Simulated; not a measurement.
Surface: Si(100) surface of dimers buckled in the p(2x2) pattern, one row of 4 dimers, 5 layers, bottom layer H-capped and fixed; cell 7.7 x 15.3 Å; about 6 Å thick over the host's atoms, 24 atoms held; the lower dihydride is canted and the layers over it are shifted sideways by a few tenths of an Å, alike in all states. These are PBE-D3(BJ) (plane waves to 420 eV, PAW) values and carry that method's errors. Sampling: 2x1x1 k points. Some slab states were started with spin and the others were run without it. Slab thickness, cell and mesh are as stated and are not converged limits. Energies are static: no zero-point or thermal part. Each state was relaxed from one prepared geometry.

One SiCl2 a cell is brought to Si(100) with buckled dimers. Relaxed result near the molecule:

```
atom    x (Å)  y (Å)   z (Å)
------  -----  -----  ------
Si(28)  1.703  8.318   7.508
Si(30)  4.164  8.307   7.486
Si(a0)  2.936  8.299   9.466
Cl(a1)  2.888  9.990  10.651
Cl(a2)  2.873  6.606  10.648
```

Problem. What is the adsorption energy against the free SiCl2 and the slab before, and how much of it is dispersion?

Solution. -2.42 eV (negative: bound); the D3 term gives -0.34 eV of it. Bonds to the surface: Si(28)-Si(a0) 2.31 Å, Si(30)-Si(a0) 2.33 Å.
